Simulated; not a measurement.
Start of a relaxation of (CaS)5/(ScAs)7 rock salt (001) superlattice on CaS (a hypothetical stack of two rock-salt compounds, with ScAs held to the in-plane lattice of CaS):

```
CELL_PARAMETERS angstrom
      4.03887     0.00000     0.00000
      0.00000     4.03887     0.00000
      0.00000     0.00000    32.90424
ATOMIC_POSITIONS crystal
  Ca 0.00000 0.00000 0.00000
  S  0.50000 0.50000 0.00000
  Ca 0.50000 0.50000 0.08679
  S  0.00000 0.00000 0.08679
  Ca 0.00000 0.00000 0.17359
  S  0.50000 0.50000 0.17359
  Ca 0.50000 0.50000 0.26038
  S  0.00000 0.00000 0.26038
  Ca 0.00000 0.00000 0.34718
  S  0.50000 0.50000 0.34718
  Sc 0.50000 0.50000 0.43100
  As 0.00000 0.00000 0.43100
  Sc 0.00000 0.00000 0.51187
  As 0.50000 0.50000 0.51187
  Sc 0.50000 0.50000 0.59273
  As 0.00000 0.00000 0.59273
  Sc 0.00000 0.00000 0.67359
  As 0.50000 0.50000 0.67359
  Sc 0.50000 0.50000 0.75445
  As 0.00000 0.00000 0.75445
  Sc 0.00000 0.00000 0.83531
  As 0.50000 0.50000 0.83531
  Sc 0.50000 0.50000 0.91617
  As 0.00000 0.00000 0.91617
```

Method: PBE (plane waves to 420 eV, PAW). Spin–orbit coupling is left out. Its k-point mesh 9×9×1, Fermi–Dirac width 0.05 eV.

Held fixed: cell quantities a, b, angles; free forces relaxed under 0.02 eV/Å.

Problem. What does it relax into, and how much energy is released?

Solution. The energy falls by 0.116 eV, and the end has space group P4/mmm, which the start had and the run cannot lower.

```
CELL_PARAMETERS angstrom
      4.03887     0.00000     0.00000
      0.00000     4.03887     0.00000
      0.00000     0.00000    33.26810
ATOMIC_POSITIONS crystal
  Ca 0.00000 0.00000 0.00278
  S  0.50000 0.50000 0.00077
  Ca 0.50000 0.50000 0.08751
  S  0.00000 0.00000 0.08803
  Ca 0.00000 0.00000 0.17359
  S  0.50000 0.50000 0.17359
  Ca 0.50000 0.50000 0.25967
  S  0.00000 0.00000 0.25915
  Ca 0.00000 0.00000 0.34440
  S  0.50000 0.50000 0.34640
  Sc 0.50000 0.50000 0.42869
  As 0.00000 0.00000 0.43040
  Sc 0.00000 0.00000 0.51126
  As 0.50000 0.50000 0.51044
  Sc 0.50000 0.50000 0.59204
  As 0.00000 0.00000 0.59238
  Sc 0.00000 0.00000 0.67359
  As 0.50000 0.50000 0.67359
  Sc 0.50000 0.50000 0.75513
  As 0.00000 0.00000 0.75480
  Sc 0.00000 0.00000 0.83591
  As 0.50000 0.50000 0.83674
  Sc 0.50000 0.50000 0.91849
  As 0.00000 0.00000 0.91678
```
